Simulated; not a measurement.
A calculation on cubic perovskite RbCaF3 (cubic form, which distorts at low temperature) returned lattice constant a 4.349 Å, bulk modulus 63.6 GPa, cohesive energy 5.32 eV/atom, band gap 6.64 eV.

Task: Which level of theory produced these numbers?
A) LDA
B) PBE
C) HSE06
D) PBEsol

Result: A, LDA

The others give: PBEsol 4.436 Å, 52.7 GPa, 4.87 eV/atom, 6.52 eV; HSE06 4.479 Å, 50.7 GPa, 4.55 eV/atom, 8.57 eV; PBE 4.514 Å, 47.2 GPa, 4.68 eV/atom, 6.41 eV.

Unless a cell is named, each level is at its own relaxed cell (HSE06 17.97, LDA 16.45, PBE 18.40, PBEsol 17.46 Å³/atom).

Spin–orbit coupling is included only where a level's name says +SOC; with heavier elements it mostly lowers gaps and can invert bands. Density-functional gaps are differences of (generalised) Kohn–Sham levels.

Caveats: the relaxation could not lower the start's symmetry, so the cell can be a saddle point above a distorted one (PBEsol, HSE06, PBE, LDA). The program's density-functional and Hartree–Fock values are scalar-relativistic unless marked +SOC, with PAW data made under PBE.
